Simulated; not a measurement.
Consider C in the diamond structure (space group Fd-3m, No. 227).

```xyz
2
Lattice="0.0000 1.7801 1.7801 1.7801 0.0000 1.7801 1.7801 1.7801 0.0000" Properties=species:S:1:pos:R:3 pbc="T T T"
C      0.0000     0.0000     0.0000
C      0.8901     0.8901     0.8901
```

Cartesian axes are those of the cell as printed.

Level of theory: Kohn–Sham DFT with the r2SCAN functional, run with PAW and 500 eV plane waves, without spin-orbit coupling.

For the base:

```
Property                        Result
-----------------------------  -------
Band gap                       4.36 eV
Shortest interatomic distance  1.542 Å
```

Perturbation: a free-standing slab of 1 layer (2 atoms, 2 a layer) is cut normal to [110], with 15 Å of vacuum and the in-plane cell held at bulk. The atoms are then relaxed, without spin polarisation.

**Question.** What does the calculation give for the shortest interatomic distance after the change?

**Answer.** The shortest interatomic distance drops by 0.283 Å, from 1.542 Å to 1.259 Å. The layer relaxes into straight chains of evenly spaced atoms, 3.56 Å apart.

No phonon test of stability was made. The symmetric start keeps the bonds along each chain equal, so alternating short and long bonds were not tried.
